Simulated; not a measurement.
```yaml
crystal:
  lattice:
    - [-0.02973, 5.45247, 5.51431]
    - [5.48457, 0.00000, 5.48457]
    - [5.51431, 5.45247, -0.02973]
  atoms:
    - { symbol: Ga, position: [0.00642, 0.99358, 0.00642] }
    - { symbol: Zn, position: [0.99196, 0.00804, 0.49196] }
    - { symbol: Ga, position: [0.00642, 0.49358, 0.00642] }
    - { symbol: Zn, position: [0.99196, 0.50804, 0.49196] }
    - { symbol: Zn, position: [0.49196, 0.00804, 0.99196] }
    - { symbol: Ga, position: [0.50642, 0.99358, 0.50642] }
    - { symbol: Zn, position: [0.49196, 0.50804, 0.99196] }
    - { symbol: Ga, position: [0.50642, 0.49358, 0.50642] }
    - { symbol: P, position: [0.12583, 0.12417, 0.12583] }
    - { symbol: S, position: [0.12579, 0.12421, 0.62579] }
    - { symbol: P, position: [0.12583, 0.62417, 0.12583] }
    - { symbol: S, position: [0.12579, 0.62421, 0.62579] }
    - { symbol: S, position: [0.62579, 0.12421, 0.12579] }
    - { symbol: P, position: [0.62583, 0.12417, 0.62583] }
    - { symbol: S, position: [0.62579, 0.62421, 0.12579] }
    - { symbol: P, position: [0.62583, 0.62417, 0.62583] }
```

The mixing enthalpy is taken against the end members in the zinc blende type, relaxed in the same cell and mesh.

Methods: PBE (plane waves to 420 eV, PAW); HSE06 (plane waves to 420 eV, PAW). Geometries and values that name no level are of the first. Scalar-relativistic, without spin–orbit coupling; PBE gaps are too small against experiment. Its k-point mesh 4×4×4, Fermi–Dirac width 0.01 eV. HSE06 ran on meshes of its own (3×3×3); its edges and gaps are taken over the mesh and over extra points off it, mostly where PBE has its edges.

Give the composition and order of this alloy cell, and its volume, bond lengths, mixing enthalpy and gap.

A 16-atom cell of (Ga,Zn)(P,S) started in the zinc blende structure, site fractions Ga 0.500, Zn 0.500, P 0.500, S 0.500, short-range order -0.33 among the nearest mixed sites (0 is random, a negative value favours unlike neighbours), space group Pmm2 at the end, an ordered arrangement that its symmetry holds.
- volume per atom = 20.72 Å³
- Ga–P bonds (within 1.22 times the sum of covalent radii) = 2.336 Å on average, from 2.336 to 2.336 (8)
- Ga–S bonds (within 1.22 times the sum of covalent radii) = 2.423 Å on average, from 2.423 to 2.423 (8)
- P–Zn bonds (within 1.22 times the sum of covalent radii) = 2.334 Å on average, from 2.334 to 2.334 (8)
- S–Zn bonds (within 1.22 times the sum of covalent radii) = 2.427 Å on average, from 2.427 to 2.427 (8)
- mixing enthalpy per site of the first mixed sublattice = 150 meV
- departure of the mean lattice parameter from Vegard's line = +0.3 %
- PBE gap over the mesh and listed points off it = 0.81 eV
- HSE06 gap (3×3×3 mesh) = 1.68 eV
